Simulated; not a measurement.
## AlN under load (space group F-43m): band-edge transport data

Here is the system:

```yaml
crystal:
  lattice:
    - [0.00000, 2.24689, 2.24689]
    - [2.24689, 0.00000, 2.24689]
    - [2.24689, 2.24689, 0.00000]
  atoms:
    - { symbol: Al, position: [0.00000, 0.00000, 0.00000] }
    - { symbol: N, position: [0.25000, 0.25000, 0.25000] }
```

All values below come from r2SCAN with spin-orbit coupling, rigid bands (plane waves, PAW). Condition of this run: hydrostatic pressure of -13.5 GPa (compression positive) (the target of the relaxation). Geometry: cell and atoms relaxed with PBEsol, then loaded as said.

```json
{
 "band_gap": "3.86 eV",
 "electron conductivity mass (300 K, dilute)": "0.39 mₑ",
 "hole conductivity mass (300 K, dilute)": "1.46 mₑ",
 "effective density of states N_c (300 K)": "1.8e19 cm⁻³",
 "effective density of states N_v (300 K)": "4.5e20 cm⁻³",
 "density_of_states_mass_electrons": "0.81 mₑ",
 "density_of_states_mass_holes": "6.8 mₑ",
 "Seebeck coefficient, n-type 1e19 cm⁻³, 300 K": "-272 μV/K",
 "best n-type power factor at 300 K for τ = 10 fs (best axis; densities from 1e16 to 1e21 cm⁻³ tried, whether or not they can be reached)": "7.8 μW/(cm·K²) at 1e20 cm⁻³",
 "Seebeck coefficient, p-type 1e19 cm⁻³, 300 K": "538 μV/K"
}
```

Rigid bands; masses and Seebeck coefficients take one relaxation time τ for all states and one kind of carrier; polarons and phonon drag are left out. Geometry: cell and atoms relaxed with PBEsol.

AlN under load (space group F-43m) is not the form stable at room temperature and pressure; it is a metastable, high-pressure, high- or low-temperature or hypothetical form.
